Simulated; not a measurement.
**Defect calculation: F_O in spinel ZnGa2O4**

Level of theory: PBE, PAW (plane waves to 420 eV). The supercell holds 56 host sites (1×1×1 repeats of the unit cell), with a 2×2×2 Γ-centred k-point sampling for the final energies. Site at the start: the O site. Charged cells carry a point-charge image correction with potential alignment at far atoms. Dielectric constants: PBE linear response of the host. Finite-size and sampling errors can reach tenths of an eV here.  Spin–orbit coupling is left out. Each state is the lowest found from its start.

```tsv
charge	moment (μB)	point group	largest move off a lattice site (Å)	image correction with alignment (eV)
+1	not spin-polarised	C3v	0.25	0.17
0*	quenched	C3v	0.24	–
−1*	not spin-polarised	C3v	0.24	–
```

* At this level the carrier isn't localised at the defect: at charge 0 electrons occupy the conduction band; at charge −1 electrons occupy the conduction band. Such a state is shallow or no state of the defect, and this cell gives it no level.

Point groups are those of the whole cell at tolerances of 0.03 and 0.1 Å ("near" where only the looser one holds); none is given for unsettled states.

Starting moments that weren't kept: charge 0 began with 1 μB and ended with 0.0.

Flagged in the runs: a host whose relaxation on this sampling wasn't shown to rest.

All states together cost roughly 70 core-minutes.
